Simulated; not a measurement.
# ZnS: response to strain

Start from ZnS in the zinc blende structure (space group F-43m, No. 216; a = 5.357 Å). Axes: x, y, z lie along the cube axes.

Strains are applied to the cell and any free atomic positions relax; under biaxial strain the out-of-plane vector relaxes too.

Method: PBEsol/PAW, no SOC.

Candidates:
(a) biaxial strain −2.00 %, plane normal [001], relaxed out of plane
(b) biaxial strain −3.00 %, plane normal [001], relaxed out of plane
(c) biaxial strain +1.50 %, plane normal [001], relaxed out of plane
(d) biaxial strain +3.00 %, plane normal [001], relaxed out of plane
(e) biaxial strain +2.50 %, plane normal [001], relaxed out of plane

Problem. Order them by out-of-plane strain, lowest first.

Solution. (d) biaxial strain +3.00 %, plane normal [001], relaxed out of plane (-3.73 %), (e) biaxial strain +2.50 %, plane normal [001], relaxed out of plane (-3.09 %), (c) biaxial strain +1.50 %, plane normal [001], relaxed out of plane (-1.85 %), (a) biaxial strain −2.00 %, plane normal [001], relaxed out of plane (+2.38 %), (b) biaxial strain −3.00 %, plane normal [001], relaxed out of plane (+3.55 %)

No phonon test of stability was made.
